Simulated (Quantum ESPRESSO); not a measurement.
**Input and output of a self-consistent single point for ZrZnF₆ (Fm-3m, 8 atoms in the cell) (Quantum ESPRESSO)**

Computed with PBEsol, PseudoDojo standard norm-conserving (PBESOL) pseudopotentials (plane waves; Quantum ESPRESSO).

This input was run:

```fortran
&control
    calculation = 'scf'
    prefix = 'run'
    outdir = './tmp/'
    pseudo_dir = './'
    tprnfor = .true.
    tstress = .true.
/
&system
    ibrav = 0
    nat = 8
    ntyp = 3
    ecutwfc = 85
    occupations = 'fixed'
    nbnd = 45
/
&electrons
    conv_thr = 1.0d-10
/
ATOMIC_SPECIES
Zr    91.2240  Zr.upf
Zn    65.3800  Zn.upf
F     18.9984  F.upf
ATOMIC_POSITIONS angstrom
Zr    0.000000000    0.000000000    0.000000000
Zn    4.028895000    4.028895000    4.028895000
F     2.013319409    4.028895000    4.028895000
F     6.044470591    4.028895000    4.028895000
F     4.028895000    2.013319409    4.028895000
F     4.028895000    6.044470591    4.028895000
F     4.028895000    4.028895000    2.013319409
F     4.028895000    4.028895000    6.044470591
K_POINTS automatic
4 4 4  0 0 0
CELL_PARAMETERS angstrom
   0.000000000     4.028895000     4.028895000
   4.028895000     0.000000000     4.028895000
   4.028895000     4.028895000     0.000000000
```

Output (repeated stretches shortened):

```
     Message from routine setup:
     using ibrav=0 with symmetry is DISCOURAGED, use correct ibrav instead
     G-vector sticks info
     --------------------
     sticks:   dense  smooth     PW     G-vecs:    dense   smooth      PW
     Sum        2713    2713    745                93585    93585   13539

     bravais-lattice index     =            0
     lattice parameter (alat)  =      10.7671  a.u.
     unit-cell volume          =     882.6417 (a.u.)^3
     number of atoms/cell      =            8
     number of atomic types    =            3
     number of electrons       =        74.00
     number of Kohn-Sham states=           45
     kinetic-energy cutoff     =      85.0000  Ry
     charge density cutoff     =     340.0000  Ry
     scf convergence threshold =      1.0E-10
     mixing beta               =       0.7000
     number of iterations used =            8  plain     mixing
     Exchange-correlation= PBESOL
                           (   1   4  10   8   0   0   0)

     crystal axes: (cart. coord. in units of alat)
               a(1) = (   0.000000   0.707107   0.707107 )
               a(2) = (   0.707107   0.000000   0.707107 )
               a(3) = (   0.707107   0.707107   0.000000 )

     reciprocal axes: (cart. coord. in units 2 pi/alat)
               b(1) = ( -0.707107  0.707107  0.707107 )
               b(2) = (  0.707107 -0.707107  0.707107 )
               b(3) = (  0.707107  0.707107 -0.707107 )

     ./Zr.upf
     Pseudo is Norm-conserving + core correction, Zval = 12.0
     Using radial grid of 1604 points,  6 beta functions with:

     ./Zn.upf
     Pseudo is Norm-conserving + core correction, Zval = 20.0
     Using radial grid of 1312 points,  6 beta functions with:

     ./F.upf
     Pseudo is Norm-conserving + core correction, Zval =  7.0
     Using radial grid of  832 points,  5 beta functions with:

     atomic species   valence    mass     pseudopotential
     Zr               12.00    91.22400     Zr( 1.00)
     Zn               20.00    65.38000     Zn( 1.00)
     F                 7.00    18.99840     F ( 1.00)

     48 Sym. Ops., with inversion, found

   Cartesian axes

     site n.     atom                  positions (alat units)
         1        Zr     tau(   1) = (   0.0000000   0.0000000   0.0000000  )
         2        Zn     tau(   2) = (   0.7071068   0.7071068   0.7071068  )
         3        F      tau(   3) = (   0.3533554   0.7071068   0.7071068  )
         4        F      tau(   4) = (   1.0608582   0.7071068   0.7071068  )
         5        F      tau(   5) = (   0.7071068   0.3533554   0.7071068  )
         6        F      tau(   6) = (   0.7071068   1.0608582   0.7071068  )
         7        F      tau(   7) = (   0.7071068   0.7071068   0.3533554  )
         8        F      tau(   8) = (   0.7071068   0.7071068   1.0608582  )

     number of k points=     8
                       cart. coord. in units 2pi/alat
        k(    1) = (   0.0000000   0.0000000   0.0000000), wk =   0.0312500
        k(    2) = (   0.1767767   0.1767767  -0.1767767), wk =   0.2500000
        k(    3) = (  -0.3535534  -0.3535534   0.3535534), wk =   0.1250000
        k(    4) = (   0.3535534   0.0000000   0.0000000), wk =   0.1875000
        k(    5) = (  -0.1767767  -0.5303301   0.5303301), wk =   0.7500000
        k(    6) = (   0.0000000  -0.3535534   0.3535534), wk =   0.3750000
        k(    7) = (  -0.7071068   0.0000000   0.0000000), wk =   0.0937500
        k(    8) = (  -0.7071068   0.3535534   0.0000000), wk =   0.1875000

     Dense  grid:    93585 G-vectors     FFT dimensions: (  64,  64,  64)

     Initial potential from superposition of free atoms

     starting charge      73.9977, renormalised to      74.0000

     Self-consistent Calculation

     iteration #  1     ecut=    85.00 Ry     beta= 0.70
     Davidson diagonalization with overlap
     ethr =  1.00E-02,  avg # of iterations =  6.2

     total energy              =    -814.12677457 Ry
     estimated scf accuracy    <       1.04223579 Ry

     iteration #  2     ecut=    85.00 Ry     beta= 0.70
     Davidson diagonalization with overlap
     ethr =  1.41E-03,  avg # of iterations =  2.1

     total energy              =    -814.30023312 Ry
     estimated scf accuracy    <       1.27802765 Ry

     iteration #  3     ecut=    85.00 Ry     beta= 0.70
     Davidson diagonalization with overlap
     ethr =  1.41E-03,  avg # of iterations =  2.5

     total energy              =    -814.58735289 Ry
     estimated scf accuracy    <       0.04109365 Ry

   [... 7 blocks of this kind left out ...]

     iteration # 11     ecut=    85.00 Ry     beta= 0.70
     Davidson diagonalization with overlap
     ethr =  9.05E-13,  avg # of iterations =  2.0

     total energy              =    -814.59462843 Ry
     estimated scf accuracy    <          1.0E-10 Ry

     iteration # 12     ecut=    85.00 Ry     beta= 0.70
     Davidson diagonalization with overlap
     ethr =  1.41E-13,  avg # of iterations =  2.0

     End of self-consistent calculation

          k = 0.0000 0.0000 0.0000 ( 11647 PWs)   bands (ev):

  -120.2845 -74.6279 -74.6279 -74.6279 -45.8822 -24.4931 -24.4931 -24.4931
   -19.8593 -19.5503 -19.5503 -18.7491 -18.7491 -18.7491  -3.9763  -3.8310
    -3.8310  -2.6604  -2.6604  -2.6604  -1.9702  -1.9702  -1.9702  -1.0516
    -1.0516  -1.0516  -0.4939  -0.4939  -0.4939  -0.4583  -0.4583  -0.4583
    -0.1666  -0.1666   0.1203   0.1203   0.1203   7.0779   7.0779   7.0779
     7.2376  11.0999  11.0999  11.2899  12.2261

          k = 0.1768 0.1768-0.1768 ( 11684 PWs)   bands (ev):

  -120.2845 -74.6279 -74.6279 -74.6279 -45.8821 -24.5000 -24.4920 -24.4920
   -19.7559 -19.5828 -19.5828 -18.8583 -18.7145 -18.7145  -3.6866  -3.6519
    -3.6519  -2.5449  -2.5091  -2.5091  -2.3822  -2.3822  -2.2563  -1.3052
    -1.3052  -1.2720  -0.6158  -0.6158  -0.5600  -0.4070  -0.4070  -0.3794
    -0.0132  -0.0132   0.0335   0.3923   0.3923   7.0632   7.1142   7.1142
     7.8766  10.7491  10.7491  11.0015  11.9954

   [... 6 blocks of this kind left out ...]

     highest occupied, lowest unoccupied level (ev):     0.7339    7.0470

!    total energy              =    -814.59462843 Ry
     estimated scf accuracy    <          2.8E-12 Ry

     The total energy is the sum of the following terms:
     one-electron contribution =    -681.64709221 Ry
     hartree contribution      =     366.31832447 Ry
     xc contribution           =    -129.55196247 Ry
     ewald contribution        =    -369.71389822 Ry

     convergence has been achieved in  12 iterations

     Forces acting on atoms (cartesian axes, Ry/au):

     atom    1 type  1   force =    -0.00000000   -0.00000000   -0.00000000
     atom    2 type  2   force =     0.00000000    0.00000000    0.00000000
     atom    3 type  3   force =    -0.00622546   -0.00000000    0.00000000
     atom    4 type  3   force =     0.00622546    0.00000000   -0.00000000
     atom    5 type  3   force =    -0.00000000   -0.00622546    0.00000000
     atom    6 type  3   force =     0.00000000    0.00622546    0.00000000
     atom    7 type  3   force =     0.00000000    0.00000000   -0.00622546
     atom    8 type  3   force =     0.00000000    0.00000000    0.00622546

     Total force =     0.015249     Total SCF correction =     0.000000

          total   stress  (Ry/bohr**3)                   (kbar)     P=       -8.23
  -0.00005595   0.00000000   0.00000000           -8.23        0.00        0.00
   0.00000000  -0.00005595   0.00000000            0.00       -8.23        0.00
   0.00000000   0.00000000  -0.00005595            0.00        0.00       -8.23

   JOB DONE.
```

The run converged in 12 iterations.

The starting cell comes from a database of computed structures (which also holds hypothetical and non-ambient phases and stackings), without a prior relaxation at this level.

Cost on one core of a shared machine: roughly 2 min.
